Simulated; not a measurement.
Consider AgCl in the rock salt structure (space group Fm-3m, No. 225; a = 5.611 Å). Axes: x, y, z lie along the cube axes.

All numbers come from an electronic-structure code, PBE, PAW, cutoff 420 eV, no spin-orbit coupling.

Base values:

| Property | Value |
|---|---|
| Shortest interatomic distance | 2.806 Å |
| Pressure | 0.00 GPa |
| Smallest direct gap | 2.88 eV |

It is then changed as follows: uniaxial strain ε_zz = +1.50 %, all other strain components held at zero, atoms relaxed at fixed cell.

Question: Predict the new shortest interatomic distance.

Answer: The shortest interatomic distance is still 2.806 Å.

Question: What does the calculation give for the energy relative to the base after the change?

Answer: The energy increases by 0.8 meV/atom.

Question: Estimate the effect on the pressure.

Answer: The pressure (mean of the normal stresses, compression positive) goes from zero to -0.58 GPa.

Question: Predict the new smallest direct gap.

Answer: The smallest direct gap falls by 0.036 eV (2.88 eV → 2.85 eV).

Semilocal Kohn–Sham gaps tend to fall short of experiment. Whether these cells are dynamically stable was not tested.
